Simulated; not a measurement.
Consider PbI2 in the CdI2 type structure (space group P-3m1, No. 164; a = 4.439 Å, c = 6.741 Å).

Now apply this change: the layers are restacked (one layer a cell, next layer shifted by [0, 0], start P-3m1; shifts [u, v] are in units of the layer's in-plane vectors, at 120° here) and relaxed. The shift [0, 0] is the stacking of the CdI2 type itself, so this gives back the starting structure.

Levels (PAW): PBEsol-D3(BJ) (420 eV, spin-orbit coupling left out); HSE06 (420 eV, spin-orbit coupling left out).

The geometry is relaxed with PBEsol-D3(BJ).

| Property | Value |
|---|---|
| PBEsol-D3(BJ) band gap | 1.92 eV |

With HSE06 at the same geometry, the band gap rises by 0.77 eV, from 1.92 eV to 2.69 eV.

Single-point levels were not relaxed again; they use the geometry named. HSE06 gaps are upper bounds (no full band path). Spin-orbit coupling is missing from the scalar runs, and it is large for I and Pb. No symmetry-breaking start was tried, so stability is untested.
